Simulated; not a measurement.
Response to strain in TiPt3

The parent structure is TiPt3 in the Cu3Au type structure (space group Pm-3m, No. 221; relaxed with 0.1 eV smearing).

```xyz
4
Lattice="3.9482 0.0000 0.0000 0.0000 3.9482 0.0000 0.0000 0.0000 3.9482" Properties=species:S:1:pos:R:3 pbc="T T T"
Ti     0.0000     0.0000     0.0000
Pt     0.0000     1.9741     1.9741
Pt     1.9741     0.0000     1.9741
Pt     1.9741     1.9741     0.0000
```

Cartesian axes are those of the cell as printed.

Strains are applied to the cell and any free atomic positions relax; under biaxial strain the out-of-plane vector relaxes too.

The values are results of PBE (PAW; 420 eV plane waves; no spin-orbit coupling), not measurements.

Notes on the quantities. energy relative to the base: free energy F; in-plane stress: mean in-plane stress (compression positive).

```json
[
 {"case": "base", "energy relative to the base": "0 meV/atom", "in-plane stress": "–", "volume per atom": "15.39 Å³"},
 {"case": "biaxial strain −2.50 %, plane normal [111], relaxed out of plane", "energy relative to the base": "+31 meV/atom", "in-plane stress": "+13.5 GPa", "volume per atom": "14.89 Å³"},
 {"case": "biaxial strain −2.00 %, plane normal [111], relaxed out of plane", "energy relative to the base": "+19 meV/atom", "in-plane stress": "+10.5 GPa", "volume per atom": "14.99 Å³"},
 {"case": "biaxial strain −1.50 %, plane normal [111], relaxed out of plane", "energy relative to the base": "+11 meV/atom", "in-plane stress": "+7.6 GPa", "volume per atom": "15.09 Å³"},
 {"case": "biaxial strain −1.00 %, plane normal [111], relaxed out of plane", "energy relative to the base": "+4.6 meV/atom", "in-plane stress": "+4.9 GPa", "volume per atom": "15.19 Å³"},
 {"case": "biaxial strain −0.50 %, plane normal [111], relaxed out of plane", "energy relative to the base": "___", "in-plane stress": "___", "volume per atom": "___"}
]
```

**Question.** What belongs in the blanks?

**Answer.** 
- biaxial strain −0.50 %, plane normal [111], relaxed out of plane, energy relative to the base: +1.1 meV/atom
- biaxial strain −0.50 %, plane normal [111], relaxed out of plane, in-plane stress: +2.4 GPa
- biaxial strain −0.50 %, plane normal [111], relaxed out of plane, volume per atom: 15.29 Å³

No phonon test of stability was made. The final runs are not spin-polarised.
